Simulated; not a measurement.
## Migration barriers: Sc-vacancy pair in fcc Al, neutral cell

Defect: Sc-vacancy pair (Sc on one host Al site, one Al site vacant) in fcc Al, neutral cell. Level of theory: PBE, PAW (plane waves to 420 eV).

32-site cell at the relaxed PBE lattice, a 4×4×4 k-point mesh shifted by half a step, smearing 0.10 eV, spin-restricted, no finite-size correction. Energies are static. Forms of the defect that were not tried may lie lower.

Barriers: single points on a 6×6×6 k-point mesh shifted by half a step at the bands' geometries.

```tsv
Route	Start site over the lowest site run (eV)	Hop (Å)	Forward barrier (eV)	Backward barrier (eV)	Neighbours at the start	Neighbours at the saddle	Saddle order	Forward, on the band's own sampling (eV)
a nearby Al atom hops onto the vacant site (Sc-vacancy distance between ideal sites 2.86 → 4.04 Å)	0.25	2.66	0.35	0.61	2 Al at 2.79, 3 Al at 2.82, 3 Al at 2.90, 2 Al at 2.95, Al at 3.00 Å	4 Al at 2.63, Al at 3.09, Al at 3.10, Al at 3.19; Sc at 3.11 Å	not checked, on a symmetry element	0.34
a nearby Al atom hops onto the vacant site (Sc-vacancy distance between ideal sites 5.72 → 4.95 Å)	0.00	2.76	0.65	0.52	4 Al at 2.80, Al at 2.85, 3 Al at 2.87, 2 Al at 2.87, Al at 2.90 Å	2 Al at 2.59, 2 Al at 2.61, Al at 3.07, 2 Al at 3.13, Al at 3.15 Å	not checked, on a symmetry element	0.64
a nearby Al atom hops onto the vacant site (Sc-vacancy distance between ideal sites 4.04 → 4.95 Å)	0.00	2.84	0.71	0.57	4 Al at 2.82, 7 Al at 2.86 Å	4 Al at 2.63, Al at 3.12, 2 Al at 3.13, Al at 3.14 Å	not checked, on a symmetry element	0.74
a nearby Al atom hops onto the vacant site (Sc-vacancy distance between ideal sites 2.86 → 4.95 Å)	0.25	2.75	0.51	0.62	Al at 2.79, 2 Al at 2.82, 3 Al at 2.83, 4 Al at 2.88, Al at 2.89 Å	3 Al at 2.62, Al at 2.65, Al at 3.02, Al at 3.08, Al at 3.20, Al at 3.22 Å	not checked	0.53
```

Paths come from climbing-image nudged elastic band runs.  A band can be held on a symmetry element, so unchecked saddle points there may be too high.
